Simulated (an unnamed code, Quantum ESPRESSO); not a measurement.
An unnamed-code input for a self-consistent single point of CaGa2 (P6/mmm, 3 atoms in the cell) (DFT, PBEsol, plane waves, PAW files made with PBE):

Unnamed-code input:
```yaml
crystal:
  lattice:
    - [4.154083, 0.000000, 0.000000]
    - [-2.077041, 3.597541, 0.000000]
    - [0.000000, 0.000000, 4.328082]
  atoms:
    - { symbol: Ca, position: [0.000000, 0.000000, 0.000000] }
    - { symbol: Ga, position: [0.333333, 0.666667, 0.500000] }
    - { symbol: Ga, position: [0.666667, 0.333333, 0.500000] }
basis:
  ecutwfc: 420.0
kpoints:
  mp_grid:
    grid: [7, 7, 6]
hamiltonian:
  xc: pbesol
  pseudopotentials:
    paw: { folder: ./paw }
    kind: paw
scf:
  occupations:
    method: fermi_dirac
    width: 0.1
output:
  forces: true
  eigenvalues: true
  stress: true
```

Translate this input to Quantum ESPRESSO.

One input that does it (others would too):

```fortran
&control
    calculation = 'scf'
    prefix = 'caga2'
    outdir = './tmp'
    pseudo_dir = './'
    tprnfor = .true.
    tstress = .true.
/
&system
    ibrav = 4
    celldm(1) = 7.8500787244
    celldm(3) = 1.041886318854
    nat = 3
    ntyp = 2
    ecutwfc = 80
    occupations = 'smearing'
    smearing = 'fermi-dirac'
    degauss = 0.0073499
/
&electrons
    conv_thr = 1e-10
    mixing_beta = 0.7
/
ATOMIC_SPECIES
Ca    40.0780  Ca.upf
Ga    69.7230  Ga.upf
ATOMIC_POSITIONS angstrom
Ca    0.0000000000    0.0000000000    0.0000000000
Ga    0.0000000000    2.3983608025    2.1640410000
Ga    2.0770413824    1.1991804012    2.1640410000
K_POINTS automatic
7 7 6  0 0 0
```

Basis, cutoffs, solver keys and any potentials are the target program's own. This input uses DFT, PBEsol, plane waves, PseudoDojo standard norm-conserving (PBESOL) pseudopotentials. Both were run: pressure 2.36 GPa in the unnamed code and 2.44 in Quantum ESPRESSO. The unnamed code's pressure is the one without its finite-basis correction.

On Quantum ESPRESSO: the starting cell comes from a database of computed structures (which also holds hypothetical and non-ambient phases and stackings), without a prior relaxation at this level. For this run, on top of that: lattice scaled by 0.98.

On the unnamed code: the starting cell comes from a database of computed structures (which also holds hypothetical and non-ambient phases and stackings), without a prior relaxation at this level. For this run, on top of that: lattice scaled by 0.98.
